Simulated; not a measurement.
Consider interstitial H in K2GeF6 (P-3m1), charge state +1. All values below come from PBE, PAW (plane waves to 420 eV).

Cell of 72 host sites held at the relaxed PBE lattice; the Γ point alone; Fermi-Dirac width 0.01 eV, spin-restricted; finite-size errors left in. Energies are static. The charge state is imposed; whether it is stable for some Fermi level was not computed. Sites that were not tried may lie lower. The start lies 0.26 eV above the lowest site run (PBE).

Barriers: single points on a 2×2×2 k-point mesh shifted by half a step along c at the bands' geometries.

The step: a concerted move, in which H travels most. Atoms about the jump, Cartesian Å from the middle of the jump, before and after:

```
atom     x0     y0     z0     x1     y1     z1
----  -----  -----  -----  -----  -----  -----
H1    -0.67   0.39   1.00   0.67  -0.39  -1.00
F2    -0.11  -1.71  -1.02   0.15  -1.24  -1.20
F3    -1.14  -0.49   1.20  -1.43  -0.95   1.02
Ge4   -1.38  -2.56  -0.09  -1.52  -2.48   0.09
F5    -0.01   1.58   0.98   0.09   1.62   1.08
F6    -2.63  -1.55  -0.89  -2.68  -1.65  -1.01
F7    -0.09  -3.14   1.01  -0.03  -3.06   0.89
K8     1.70  -0.98   1.57   1.58  -0.88   1.70
K9    -1.55   0.93  -1.70  -1.70   0.98  -1.57
```

Q: Predict the transition state.

A: 
| atom | x | y | z |
|---|---|---|---|
| H1 | -0.85 | -0.73 | 0.33 |
| F2 | -0.41 | -1.21 | -0.61 |
| F3 | -1.53 | -0.96 | 1.28 |
| Ge4 | -1.55 | -2.71 | 0.25 |
| F5 | 0.12 | 1.54 | 0.85 |
| F6 | -2.90 | -1.97 | -0.64 |
| F7 | -0.04 | -3.09 | 1.12 |
| K8 | 1.71 | -0.80 | 1.58 |
| K9 | -1.49 | 1.10 | -1.76 |
It lies 0.66 eV above the start and 0.66 eV above the end. The saddle point's order was not checked.
